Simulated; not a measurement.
System: CsCl-type AuZn (cubic form, which distorts at low temperature). Method: LDA (plane waves, PAW).

Numerical settings: plane-wave cutoff 520 eV, 20×20×20 k mesh, Fermi–Dirac smearing of a width set by the program, scalar-relativistic PAW data made under PBE.

Computed at the level's own relaxed cell.

Hill averages of the elastic tensor: K = 158.5 GPa, G = 22.4 GPa (the midpoint of wide bounds: Reuss 8.1 GPa, Voigt 36.6 GPa). Volume 14.835 Å³/atom, mean atomic mass 131.188 u.

Q: Work out the density, the sound velocities of a polycrystal and the elastic Debye temperature at this level.

A: ρ = 1.66054 × 131.188/14.835 = 14.684 g/cm³. v_l = √[(K + 4G/3)/ρ] = 3.582 km/s and v_t = √(G/ρ) = 1.235 km/s. The mean follows from 3/v_m³ = 1/v_l³ + 2/v_t³: v_m = 1.404 km/s. Θ_D = (ħ/k_B) v_m (6π²/V)^(1/3) = 76.38 K Å s/km × 1.404 × 1.5863 Å⁻¹ = 170 K, counting all atoms of the cell. This is a rough estimate: the crystal is so anisotropic in shear that the Hill average of G, and with it v_t and Θ_D, is poorly determined.

Note: symmetry holds this phase in the static calculation, where it need not be a minimum.
